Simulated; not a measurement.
Consider TiO₂ in the rutile structure (space group P4_2/mnm, No. 136; a = 4.643 Å, c = 2.964 Å). Axes: x, y, z lie along a, b, c of the conventional cell.

The values are results of PBE, PAW, 420 eV (spin-orbit coupling left out), not measurements.

Strains are applied to the cell and any free atomic positions relax.

One change was made to it. Results:

The energy rises by 6.1 meV/atom; the shortest interatomic distance falls by 0.027 bohr (3.700 bohr → 3.673 bohr).

**Question.** Name the change that was made.
A. tensor shear ε_xz = +0.67 %
B. tensor shear ε_xz = +2.00 %
C. tensor shear ε_xz = +1.00 %
D. tensor shear ε_xz = +1.33 %
E. tensor shear ε_xz = +1.67 %

**Answer.** B, tensor shear ε_xz = +2.00 %. For comparison, the energy relative to the base in the other runs: tensor shear ε_xz = +1.67 % gives +4.3 meV/atom; tensor shear ε_xz = +1.00 % gives +1.5 meV/atom; tensor shear ε_xz = +0.67 % gives +0.7 meV/atom; tensor shear ε_xz = +1.33 % gives +2.7 meV/atom.

No phonon test of stability was made. All final runs are without spin polarisation.
